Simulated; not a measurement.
Start of a relaxation of fcc Cu (1 1 1) on silicon (1 1 1) (film strained to the substrate, started from cuts of the bulks and a machine-learned relaxation), prepared with a machine-learned potential:

```yaml
crystal:
  lattice:
    - [6.69935, 0.00000, 0.00034]
    - [-3.34968, 5.80181, -0.00473]
    - [-0.55693, 1.91272, 25.97716]
  atoms:
    - { symbol: Si, position: [0.99472, 0.88705, 0.06882] }
    - { symbol: Si, position: [0.65455, 0.21441, 0.06861] }
    - { symbol: Si, position: [0.31877, 0.54958, 0.06743] }
    - { symbol: Si, position: [0.98130, 0.55964, 0.03502] }
    - { symbol: Si, position: [0.66303, 0.88900, 0.03740] }
    - { symbol: Si, position: [0.32850, 0.23281, 0.03434] }
    - { symbol: Si, position: [0.98244, 0.18224, 0.19034] }
    - { symbol: Si, position: [0.64844, 0.51538, 0.19007] }
    - { symbol: Si, position: [0.31560, 0.84811, 0.19042] }
    - { symbol: Si, position: [0.98536, 0.85868, 0.16006] }
    - { symbol: Si, position: [0.65092, 0.19086, 0.15995] }
    - { symbol: Si, position: [0.31677, 0.52444, 0.15949] }
    - { symbol: Si, position: [0.97375, 0.47725, 0.31200] }
    - { symbol: Si, position: [0.63896, 0.81009, 0.31205] }
    - { symbol: Si, position: [0.30673, 0.14458, 0.31202] }
    - { symbol: Si, position: [0.97549, 0.15386, 0.28165] }
    - { symbol: Si, position: [0.64179, 0.48687, 0.28162] }
    - { symbol: Si, position: [0.30915, 0.82009, 0.28168] }
    - { symbol: Si, position: [0.96387, 0.77209, 0.43251] }
    - { symbol: Si, position: [0.63045, 0.10484, 0.43389] }
    - { symbol: Si, position: [0.29694, 0.43792, 0.43566] }
    - { symbol: Si, position: [0.96736, 0.44767, 0.40336] }
    - { symbol: Si, position: [0.63113, 0.78028, 0.40342] }
    - { symbol: Si, position: [0.30012, 0.11675, 0.40341] }
    - { symbol: Si, position: [0.94254, 0.05029, 0.55809] }
    - { symbol: Si, position: [0.63297, 0.39887, 0.55796] }
    - { symbol: Si, position: [0.28537, 0.74140, 0.55809] }
    - { symbol: Si, position: [0.95674, 0.74167, 0.52274] }
    - { symbol: Si, position: [0.62312, 0.07449, 0.52526] }
    - { symbol: Si, position: [0.28927, 0.40638, 0.52921] }
    - { symbol: Cu, position: [0.09246, 0.13463, 0.63832] }
    - { symbol: Cu, position: [0.80234, 0.27810, 0.63107] }
    - { symbol: Cu, position: [0.51650, 0.42043, 0.63810] }
    - { symbol: Cu, position: [0.23022, 0.55784, 0.63835] }
    - { symbol: Cu, position: [0.94747, 0.70916, 0.62458] }
    - { symbol: Cu, position: [0.66335, 0.85129, 0.63117] }
    - { symbol: Cu, position: [0.37554, 0.99026, 0.63109] }
    - { symbol: Cu, position: [0.17717, 0.73163, 0.71456] }
    - { symbol: Cu, position: [0.88859, 0.86487, 0.71476] }
    - { symbol: Cu, position: [0.60773, 0.01320, 0.71269] }
    - { symbol: Cu, position: [0.32333, 0.15499, 0.71653] }
    - { symbol: Cu, position: [0.03369, 0.29612, 0.71714] }
    - { symbol: Cu, position: [0.75680, 0.44385, 0.71436] }
    - { symbol: Cu, position: [0.46416, 0.58448, 0.71667] }
    - { symbol: Cu, position: [0.26632, 0.31763, 0.79863] }
    - { symbol: Cu, position: [0.98535, 0.46678, 0.79707] }
    - { symbol: Cu, position: [0.69596, 0.60336, 0.79673] }
    - { symbol: Cu, position: [0.41072, 0.74970, 0.79554] }
    - { symbol: Cu, position: [0.12161, 0.89230, 0.79653] }
    - { symbol: Cu, position: [0.83708, 0.03253, 0.79668] }
    - { symbol: Cu, position: [0.55713, 0.17863, 0.79527] }
    - { symbol: Cu, position: [0.35702, 0.91551, 0.87516] }
    - { symbol: Cu, position: [0.06497, 0.05224, 0.88023] }
    - { symbol: Cu, position: [0.79030, 0.20563, 0.87734] }
    - { symbol: Cu, position: [0.50226, 0.34107, 0.87822] }
    - { symbol: Cu, position: [0.21741, 0.48415, 0.87900] }
    - { symbol: Cu, position: [0.92800, 0.63074, 0.87860] }
    - { symbol: Cu, position: [0.64241, 0.76771, 0.87780] }
    - { symbol: Cu, position: [0.44733, 0.50893, 0.96143] }
    - { symbol: Cu, position: [0.16544, 0.65502, 0.95633] }
    - { symbol: Cu, position: [0.87241, 0.79371, 0.96828] }
    - { symbol: Cu, position: [0.59071, 0.94124, 0.95351] }
    - { symbol: Cu, position: [0.30560, 0.07887, 0.95660] }
    - { symbol: Cu, position: [0.01967, 0.22095, 0.96218] }
    - { symbol: Cu, position: [0.73777, 0.36874, 0.96128] }
```

Calculation: PBE (plane waves to 420 eV, PAW). No spin–orbit coupling; the runs are not spin-polarised. Its k-point mesh 5×5×1, Fermi–Dirac width 0.05 eV.

Held fixed: cell quantities a, b, gamma; free forces relaxed under 0.04 eV/Å.

Q: What does it relax into, and how much energy is released?

A: The energy falls by 0.361 eV, and the end has space group P1.

```yaml
crystal:
  lattice:
    - [6.69553, 0.00001, 0.22643]
    - [-3.34791, 5.80181, -0.10915]
    - [0.32009, 1.95156, 26.18761]
  atoms:
    - { symbol: Si, position: [0.05932, 0.89265, 0.06846] }
    - { symbol: Si, position: [0.72518, 0.22459, 0.06990] }
    - { symbol: Si, position: [0.39359, 0.56019, 0.07163] }
    - { symbol: Si, position: [0.07123, 0.56501, 0.03926] }
    - { symbol: Si, position: [0.73421, 0.90276, 0.03722] }
    - { symbol: Si, position: [0.40589, 0.24188, 0.03759] }
    - { symbol: Si, position: [0.01607, 0.18316, 0.19104] }
    - { symbol: Si, position: [0.68539, 0.51842, 0.19103] }
    - { symbol: Si, position: [0.34945, 0.85161, 0.19116] }
    - { symbol: Si, position: [0.02811, 0.86210, 0.16002] }
    - { symbol: Si, position: [0.69347, 0.19408, 0.16099] }
    - { symbol: Si, position: [0.36081, 0.52756, 0.16214] }
    - { symbol: Si, position: [0.97551, 0.47719, 0.31181] }
    - { symbol: Si, position: [0.64140, 0.80970, 0.31180] }
    - { symbol: Si, position: [0.30833, 0.14425, 0.31184] }
    - { symbol: Si, position: [0.98504, 0.15333, 0.28166] }
    - { symbol: Si, position: [0.65300, 0.48735, 0.28161] }
    - { symbol: Si, position: [0.31871, 0.82106, 0.28174] }
    - { symbol: Si, position: [0.93337, 0.76961, 0.43274] }
    - { symbol: Si, position: [0.60004, 0.10279, 0.43158] }
    - { symbol: Si, position: [0.26576, 0.43644, 0.43298] }
    - { symbol: Si, position: [0.94422, 0.44705, 0.40236] }
    - { symbol: Si, position: [0.61014, 0.77862, 0.40238] }
    - { symbol: Si, position: [0.27631, 0.11373, 0.40248] }
    - { symbol: Si, position: [0.89019, 0.06261, 0.55620] }
    - { symbol: Si, position: [0.55602, 0.39060, 0.55426] }
    - { symbol: Si, position: [0.22674, 0.73304, 0.55593] }
    - { symbol: Si, position: [0.90127, 0.73959, 0.52395] }
    - { symbol: Si, position: [0.57114, 0.07324, 0.52220] }
    - { symbol: Si, position: [0.23447, 0.40628, 0.52426] }
    - { symbol: Cu, position: [0.12831, 0.13843, 0.63347] }
    - { symbol: Cu, position: [0.84090, 0.27546, 0.63410] }
    - { symbol: Cu, position: [0.55347, 0.41725, 0.64092] }
    - { symbol: Cu, position: [0.27310, 0.56717, 0.63534] }
    - { symbol: Cu, position: [0.98593, 0.70567, 0.63288] }
    - { symbol: Cu, position: [0.70191, 0.85051, 0.63712] }
    - { symbol: Cu, position: [0.41519, 0.99604, 0.62910] }
    - { symbol: Cu, position: [0.19770, 0.73057, 0.71471] }
    - { symbol: Cu, position: [0.90946, 0.86805, 0.71606] }
    - { symbol: Cu, position: [0.62133, 0.01552, 0.71606] }
    - { symbol: Cu, position: [0.33396, 0.15127, 0.71641] }
    - { symbol: Cu, position: [0.05362, 0.29839, 0.71599] }
    - { symbol: Cu, position: [0.77136, 0.44313, 0.71660] }
    - { symbol: Cu, position: [0.48029, 0.58618, 0.71710] }
    - { symbol: Cu, position: [0.26356, 0.31794, 0.79702] }
    - { symbol: Cu, position: [0.98013, 0.46406, 0.79639] }
    - { symbol: Cu, position: [0.68967, 0.60470, 0.79714] }
    - { symbol: Cu, position: [0.40410, 0.74894, 0.79660] }
    - { symbol: Cu, position: [0.11870, 0.88927, 0.79638] }
    - { symbol: Cu, position: [0.83289, 0.03288, 0.79674] }
    - { symbol: Cu, position: [0.54929, 0.17972, 0.79701] }
    - { symbol: Cu, position: [0.33260, 0.91530, 0.87666] }
    - { symbol: Cu, position: [0.04475, 0.05409, 0.87726] }
    - { symbol: Cu, position: [0.76009, 0.19977, 0.87756] }
    - { symbol: Cu, position: [0.47330, 0.34228, 0.87880] }
    - { symbol: Cu, position: [0.18833, 0.47889, 0.87709] }
    - { symbol: Cu, position: [0.89862, 0.62560, 0.87668] }
    - { symbol: Cu, position: [0.61070, 0.76600, 0.87757] }
    - { symbol: Cu, position: [0.39209, 0.49993, 0.96447] }
    - { symbol: Cu, position: [0.11230, 0.64598, 0.95257] }
    - { symbol: Cu, position: [0.82709, 0.79222, 0.95684] }
    - { symbol: Cu, position: [0.54100, 0.92970, 0.95844] }
    - { symbol: Cu, position: [0.25567, 0.07438, 0.95843] }
    - { symbol: Cu, position: [0.96465, 0.21694, 0.96038] }
    - { symbol: Cu, position: [0.68053, 0.36120, 0.96030] }
```
